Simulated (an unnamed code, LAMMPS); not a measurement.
# Liquid Al, 864 atoms, one frame of classical dynamics at 1300 K, cell scaled from the potential's lattice parameter to the PBE one and held

Cell 25.21 × 25.21 × 25.21 Å, Al864, 864 atoms. Prepared with Mendelev's EAM (Al_mm.eam.fs) run with LAMMPS: 30 ps at 1300 K at fixed volume, last frame. 

Level of theory: PBE, support functions at accuracy medium on the grid of 420 eV (PAW; the unnamed code).

Basis: localised support functions (accuracy medium) on a full density matrix. k-points: zone centre alone; occupations: Fermi-Dirac, 0.11 eV; spin polarisation not allowed. Spin-orbit coupling is left out.

| Quantity | Value |
|---|---|
| energy of this one frame (with the electrons' smearing term) over the static perfect crystal, per atom | 0.346 eV/atom |
| coordination (neighbours within 2.989 Å) | 0.2 % 2-fold, 2.9 % 3-fold, 8.6 % 4-fold, 18.5 % 5-fold, 28.6 % 6-fold, 23.4 % 7-fold, 12.7 % 8-fold, 4.7 % 9-fold, 0.3 % 10-fold |
| Al-Al bonds, mean ± spread | 2.723 ± 0.172 Å |
| bond angles, mean ± spread | 99.7° ± 32.3° |
| pressure (static part) | 3.61 GPa |
| cost of the final run | very roughly 3 core-hours, 13 SCF iterations, 18 GiB |
